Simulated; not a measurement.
## Step by step: energy of one form of C over another

This concerns the energy of one form of C over another. The value is E(A) − E(B), in meV per atom.

A: C (P6₂22), 3 atoms in the cell; this is a structure built by hand that this text hasn't matched to a measured one.
```
C
1.0
    2.60551     0.00000     0.00000
   -1.30276     2.25644     0.00000
    0.00000     0.00000     2.80076
C
3
Direct
  0.50000   0.00000   0.00000
  0.00000   0.50000   0.66667
  0.50000   0.50000   0.33333
```

B: C (diamond, Fd-3m), 2 atoms in the cell. Conventional cell: a = b = c = 3.572 Å, α = β = γ = 90.00°.

Method: PAW, neutral cells at 0 K with nuclei at rest, on structures from PBE. The program runs with its PAW set soft_1. Other levels take these structures. The lattices are those relaxed with PBE, so at other levels the solids can be strained, which adds to the spread. A dispersion term (D3(BJ), or D4 for r2SCAN) was computed beside these levels and is taken off wherever the name lacks it. Space groups of crystals are read within 0.01 Å. No phonons were computed, so the higher form may be unstable once its symmetry is let go.

Total energies of the cells in eV, at zero smearing width. They compare only within one column; the weights balance every element.

| cell | atoms | weight | PBE | r2SCAN+D4 |
|---|---|---|---|---|
| A: C (P6₂22) | 3 | +1 | -749.07093 | -751.38620 |
| B: C (diamond) | 2 | −3/2 | -501.61477 | -503.28146 |

PBE: (-749.07093) − 3/2 × (-501.61477) = 3.351 eV; dividing by 3 atoms gives 1117 meV/atom.

r2SCAN+D4: (-751.38620) − 3/2 × (-503.28146) = 3.536 eV; dividing by 3 atoms gives 1179 meV/atom.

What follows from the PBE value: Against the thermal energy at 300 K, k_BT = 25.9 meV, the difference of 1117.1 meV per atom is 43 k_BT. To turn the order at 1000 K, where k_BT = 86.2 meV, the higher one would need 13 k_B per atom more entropy.
